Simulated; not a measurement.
**Na2S: band gap against strain**

Na2S (antifluorite, Fm-3m, 23.611 Å³/atom at rest) under an equal strain ε in the (111) plane with the normal axis free, as in a coherent film. PBE in a plane-wave DFT program (PAW, default set), 420 eV, 9×9×9 Γ-centred mesh, Fermi-Dirac smearing 0.05 eV; ions are relaxed within the symmetry of each cell. Gaps are the smallest over the k-mesh and a band path, without spin-orbit coupling; in all rows the valence edge lies at Γ and the conduction edge at Γ.

Here s stands for strain and Eg for gap.

```csv
strain (%),gap (eV)
-2.50,?
-1.25,2.482
-0.83,2.472
-0.42,2.460
0.00,2.447
```

Fit Eg of the 4 rows that show it with a straight line. Means: s -0.62500, Eg 2.4653. About the means, the sum of products is -0.024335 and the sum of squares of s is 0.86530; the slope is their ratio. Least squares gives Eg = 2.4477 - 0.02812·s. Residuals (row less fit): -0.0008, 0.0010, 0.0005, -0.0007; standard error 0.0011 (degrees of freedom: 2). Over these rows the gap moves by -2.8 ± 0.1 eV per unit strain.

### Question
What does the fit predict for Eg at s = -2.50, and how far is the calculated value from it?

### Answer
Eg = 2.4477 - 0.02812 × (-2.50) = 2.5180 eV. The calculation gives 2.506 eV, 0.0120 eV below the prediction (20.3 % of the range of Eg in the table). The row lies outside the fitted rows, so this is an extrapolation. From the scatter of the fitted rows alone, a prediction at this place has a standard error of 0.0025 eV, so the miss is 4.8 times that.

One order more, fitted to all 7 runs of the series, follows each within 0.001, so the miss is the next term of a smooth law. Rows are the converged runs of the series near zero and its far end; series whose fitted rows scatter by over a few per cent of the range, as at a crossing or softening among them, aren't shown in this form. Most that stay on the fit to the last digits aren't either.
